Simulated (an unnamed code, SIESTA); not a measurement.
An unnamed-code input for a relaxation of cell and atoms of NiTe2 (P-3m1, 3 atoms in the cell) (DFT, PBEsol, plane waves, PAW files made with PBE):

Unnamed-code input:
```yaml
# NiTe2
crystal:
  lattice:
    - [3.922327, 0.000000, 0.000000]
    - [-1.961164, 3.396835, 0.000000]
    - [0.000000, 0.000000, 5.437988]
  atoms:
    - { symbol: Ni, position: [0.000000, 0.000000, 0.000000] }
    - { symbol: Te, position: [0.333333, 0.666667, 0.241920] }
    - { symbol: Te, position: [0.666667, 0.333333, 0.758080] }
basis:
  ecutwfc: 420.0 eV
kpoints:
  mp_grid: { grid: [10, 10, 7] }
hamiltonian:
  xc: pbesol
  pseudopotentials: { paw: { folder: ./paw }, kind: paw }
scf:
  occupations: { method: fermi_dirac, width: 0.1 eV }
relax:
  cell: {}
output:
  forces: true
  eigenvalues: true
  stress: true
```

Question: Give the SIESTA input for the same structure, mesh, smearing and functional.

Answer: One input that does it (others would too):

```
# files in the folder: Ni.psml Te.psml (PseudoDojo PBEsol standard)
SystemName  NiTe2
SystemLabel nite2

NumberOfAtoms                3
NumberOfSpecies              2
%block ChemicalSpeciesLabel
  1 28 Ni
  2 52 Te
%endblock ChemicalSpeciesLabel
LatticeConstant              1.0 Bohr
%block LatticeVectors
     7.412123801    0.000000000    0.000000000
    -3.706062845    6.419087841    0.000000000
     0.000000000    0.000000000   10.276307989
%endblock LatticeVectors
AtomicCoordinatesFormat      Bohr
%block AtomicCoordinatesAndAtomicSpecies
     0.000000000    0.000000000    0.000000000  1
    -0.000004336    4.279394033    2.486044429  2
     3.706065292    2.139693807    7.790263560  2
%endblock AtomicCoordinatesAndAtomicSpecies

XC.functional                GGA
XC.authors                   PBEsol
PAO.BasisSize                DZP
PAO.EnergyShift              0.01 Ry
MeshCutoff                   300 Ry
%block kgrid.MonkhorstPack
   10   0   0  0.0
    0  10   0  0.0
    0   0   7  0.0
%endblock kgrid.MonkhorstPack
OccupationFunction           FD
ElectronicTemperature        0.1 eV

MaxSCFIterations             150
SCF.Mixer.Method             Pulay
SCF.Mixer.Weight             0.2
SCF.Mixer.History            6
SCF.DM.Tolerance             1.0E-05
Diag.ParallelOverK           true
MD.TypeOfRun                 CG
MD.Steps                     40
MD.MaxForceTol               0.02 eV/Ang
MD.VariableCell              true
MD.MaxStressTol              0.05 GPa
WriteForces                  true
Charge.Mulliken              end
```

Basis settings and potentials, where a program has them, do not carry over. This input uses DFT, GGA PBEsol, numerical atomic orbitals DZP, PseudoDojo PBEsol standard norm-conserving potentials (rewritten from UPF to PSML).

The starting cell comes from a database of computed structures (which also holds hypothetical and non-ambient phases and stackings), without a prior relaxation at this level. Its lattice was rescaled by a random factor within 2.5 % of one.
